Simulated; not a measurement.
Start from GaN in the zinc blende structure (space group F-43m, No. 216; a = 4.4979 Å). Axes: x, y, z lie along the cube axes.

Method: r2SCAN (plane waves to 500 eV, PAW, no spin-orbit coupling).

Base values:

| Property | Result |
|---|---|
| Valley order | Γ 2.17 eV; X 3.77 eV |
| Valence-band top at Γ | 0.00, 0.00, 0.00 eV |
| Electron mass | 0.17 mₑ (at Γ) |

The change: uniaxial strain ε_zz = −1.00 %, all other strain components held at zero, atoms relaxed at fixed cell.

**Question.** What happens to the valley order?

**Answer.** The valley order (the lowest conduction-band minima on the path, energy above the VBM, named in the base's zone) goes from Γ 2.17 eV; X 3.77 eV (all three alike) to Γ 2.20 eV; X along [001] 3.70 eV; X along [100] and [010] 3.77 eV.

**Question.** Estimate the effect on the valence-band top at Γ.

**Answer.** The valence-band top at Γ (three highest levels, from the VBM) goes from 0.00, 0.00, 0.00 eV to 0.00, -0.05, -0.05 eV.

**Question.** Estimate the effect on the electron mass.

**Answer.** The electron mass at Γ goes from 0.171 mₑ to 0.174 mₑ along [001] and 0.176 mₑ along [100] and [010], a very small rise.

The levels and masses belong to the bands next to the band gap. Effective masses come from finite differences of ±0.01 Å⁻¹. No phonon test of stability was made. This is not the structure that GaN has at room temperature and ambient pressure.

The program is a first-principles code.
